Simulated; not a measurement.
## Effect of x(Cd) = 0.625, 8 atoms, Cm on Sn

The parent structure is Sn (space group I4_1/amd, No. 141; a = 5.947 Å, c = 3.212 Å).

The other end (x = 1) is Cd (space group I4_1/amd, No. 141; a hypothetical phase, not in the database extracts checked): 25.81 Å³/atom, gap zero; this end may not be an ambient phase.

Perturbation: a fraction x = 0.625 of the Sn sites is given to Cd, ordered in a cell of 8 atoms (starting symmetry Cm) and fully relaxed.

All numbers come from PBE, PAW, 420 eV (no SOC). Γ-centred 9×9×8 mesh, Fermi–Dirac width 0.05 eV, for the changed cell.

| quantity | base | changed | shift |
|---|---|---|---|
| volume per atom | 28.40 Å³ | 26.32 Å³ | -2.087 Å³ |
| density | 6.94 g/cm³ | 7.24 g/cm³ | +0.30 g/cm³ |
| space group | I4_1/amd (No. 141) | C2/m (No. 12) | – |
| band gap | zero | zero | – |
| mixing energy (to 0.01 eV only: unlike meshes or grids) (against an end that may be hypothetical) | – | -0.01 eV/atom | – |
| deviation of the volume from the linear (Vegard-type) interpolation | – | -1.8 % | – |

Final structure:

```
CELL_PARAMETERS angstrom
      5.76583    -3.01250     0.00000
      5.76583     3.01250     0.00000
     -0.00078     0.00000     6.06012
ATOMIC_POSITIONS crystal
  Sn 0.50000 0.50000 0.50000
  Cd 0.00001 0.00001 0.74644
  Cd 0.76815 0.76815 0.49991
  Sn 0.22999 0.22999 0.00018
  Cd 0.50000 0.50000 0.00000
  Cd 0.99999 0.99999 0.25356
  Sn 0.77001 0.77001 0.99982
  Cd 0.23185 0.23185 0.50009
```

These are small ordered cells, not random alloys; other orderings at the same x differ. Stability against distortions was not tested.
